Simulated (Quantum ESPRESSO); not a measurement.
# A short convergence ladder for CdI2 (P3m1, 3 atoms in the cell)

```
CdI2
1.0
    2.13060    -3.69031     0.00000
    2.13060     3.69031     0.00000
    0.00000     0.00000     6.89430
Cd I
1 2
Cartesian
  0.00000   0.00000   0.05000
  2.13060   1.23010   1.71668
  2.13060  -1.23010   5.17762
```

Base method: PBE, GBRV 1.5 ultrasoft (PBE) pseudopotentials (plane waves; Quantum ESPRESSO).

Base settings: ecutwfc = 40 Ry; ecutrho = 200 Ry; occupations = smearing; smearing = fd; degauss = 0.000734986 Ry; potentials = {Cd: cd_pbe_v1.uspp.F.UPF, I: i_pbe_v1.uspp.F.UPF}; K_POINTS = automatic 3 3 2 0 0 0; conv_thr = 1e-10 Ry.

**The width of Fermi-Dirac smearing**

The mesh stays at the base's, so the ladder's end is converged at best in this setting alone.

Only quantities that move along the ladder and can be compared are tabulated; the gap is left out on so coarse a mesh.

```tsv
degauss	free energy less the last step's (meV/atom)	pressure (GPa)	largest difference of a force vector from the last step's (eV/Å)
0.073499 Ry	-442.18	4.51	0.586
0.036749 Ry	-44.12	2.48	0.146
0.0147 Ry	-0.23	1.99	0.002
0.0073499 Ry	0.00	1.98	0.000
0.00147 Ry	0.00	1.98	0.000
```

Widest degauss that holds the pressure within 0.2 GPa of the last step, with all finer ones: 0.0147 Ry; the step before is off by 0.49 GPa.

Widest degauss that holds the free energy within 1 meV/atom of the last step, with all finer ones: 0.0147 Ry; the step before is off by 44 meV/atom.

Widest degauss that holds the forces within 0.01 eV/Å of the last step, with all finer ones: 0.0147 Ry; the step before is off by 0.15 eV/Å.

On the base run: the starting cell has typed, rounded lattice constants, without a prior relaxation at this level. Its lattice was rescaled by up to half a per cent. One atom was moved a little off its site on purpose.
